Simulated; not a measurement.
Data:

```
BN
1.0
    0.00000     1.79690     1.79690
    1.79690     0.00000     1.79690
    1.79690     1.79690     0.00000
N B
1 1
Direct
  0.75000   0.75000   0.75000
  0.00000   0.00000   0.00000
```

No spin polarisation.

Method: PBE, PAW, 420 eV (no spin-orbit coupling). Settings: 16×16×16 k-points, 0.05 eV Fermi–Dirac smearing.

**Question.** Predict the band gap, gap character and electron mass.

**Answer.** The band gap is 4.49 eV. The gap character is indirect, Γ → X. The electron mass is 0.90 mₑ along k, 0.30 mₑ across (at X).

Load acts through the strain it causes; cell and atoms are relaxed under it. Masses are band curvatures over ±0.01 Å⁻¹ around the edge. Along k means along the line from Γ to the band edge. Whether these cells are dynamically stable was not tested. Competing high-pressure phases were not computed. The cell was made from BN in the zinc blende structure (space group F-43m, No. 216) by this change: pressure 10 GPa.
